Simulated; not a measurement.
# Several settings converged on HgS (P3_221, 6 atoms in the cell)

```yaml
crystal:
  lattice:
    - [4.44400, 0.00000, 0.00000]
    - [-2.22200, 3.84862, 0.00000]
    - [0.00000, 0.00000, 9.77483]
  atoms:
    - { symbol: Hg, position: [0.24155, 0.00000, 0.66667] }
    - { symbol: Hg, position: [0.00000, 0.24155, 0.33333] }
    - { symbol: Hg, position: [0.75845, 0.75845, 0.00000] }
    - { symbol: S, position: [0.54349, 0.00000, 0.16667] }
    - { symbol: S, position: [0.00000, 0.54349, 0.83333] }
    - { symbol: S, position: [0.45651, 0.45651, 0.50000] }
```

Base method: LDA (PW92), default PAW files made with PBE (plane waves).

Base settings: basis.ecutwfc = 30.9 Ry; kpoints.mp_grid.grid = 7 7 3; hamiltonian.xc = lda; hamiltonian.pseudopotentials = {kind: paw} (the program's default PAW files); scf.occupations.method = fixed.

Core times come from one kind of shared machine, to one figure; runs under 30 s give none.

**Zone-centre phonons against the cutoff**

In this ladder: phonons.method = dfpt; phonons.dielectric = true; phonons.rigid_motions = translations.

The mesh stays at the base's, so the ladder's end is converged at best in this setting alone.

Frequencies are those of the unrelaxed cell, without the LO-TO term of polar crystals.

Only quantities that move along the ladder and can be compared are tabulated.

ε∞ and Born charges come from denser meshes that the program picks itself.

| basis.ecutwfc | highest zone-centre frequency (cm⁻¹) | lowest optical frequency (cm⁻¹) | largest Born charge (mean of the diagonal) (e) | mean ε∞ | core time / last (rough) |
|---|---|---|---|---|---|
| 15.4 Ry | 300.2 | 32.4 | 1.736 | 6.946 | 0.2 |
| 21.7 Ry | 309.0 | 35.5 | 1.690 | 7.028 | 0.3 |
| 26.1 Ry | 308.5 | 36.1 | 1.685 | 7.035 | 0.4 |
| 30.9 Ry | 308.3 | 36.1 | 1.686 | 7.035 | 0.5 |
| 37.1 Ry | 308.4 | 36.1 | 1.687 | 7.007 | 1 |

Coarsest basis.ecutwfc that holds the mean ε∞ within 0.05 : not settled: the last two steps still differ by 0.028 , over half the tolerance, so the ladder does not show it.

Coarsest basis.ecutwfc that holds the lowest optical frequency within 1 cm⁻¹ of the last step, with all finer ones: 21.7 Ry, at about 0.3 of the last step's time; the step before is off by 3.8 cm⁻¹.

Coarsest basis.ecutwfc that holds the largest Born charge (mean of the diagonal) within 0.01 e of the last step, with all finer ones: 21.7 Ry, at about 0.3 of the last step's time; the step before is off by 0.050 e.

**The force threshold of a relaxation**

On HgS (C2, 6 atoms in the cell): one atom moved by 0.15 angstrom.

In this ladder: relax = atoms.

The mesh stays at the base's, so the ladder's end is converged at best in this setting alone.

Only quantities that move along the ladder and can be compared are tabulated.

```tsv
relax.f_tol	free energy less the last step's (meV/atom)	largest force left (eV/Å)	relaxation steps	core time / last (rough)
0.2 eV/Å	2.65	0.2047	2	–
0.05 eV/Å	0.01	0.0070	4	0.7
0.02 eV/Å	0.01	0.0080	5	0.8
0.001 eV/Å	0.00	0.0001	7	1
```

Coarsest relax.f_tol that holds the free energy within 0.05 meV/atom of the last step, with all finer ones: 0.05 eV/Å; the step before is off by 2.7 meV/atom.

Coarsest relax.f_tol that holds the largest force left within 0.02 eV/Å of the last step, with all finer ones: 0.05 eV/Å; the step before is off by 0.20 eV/Å.

On the base run: the starting cell comes from a database of computed structures (which also holds hypothetical and non-ambient phases and stackings), without a prior relaxation at this level. Its lattice was rescaled by up to half a per cent. In the base run, with a pressure of about -5 GPa the cell is away from its equilibrium volume at this level.

Keys are those of the program.
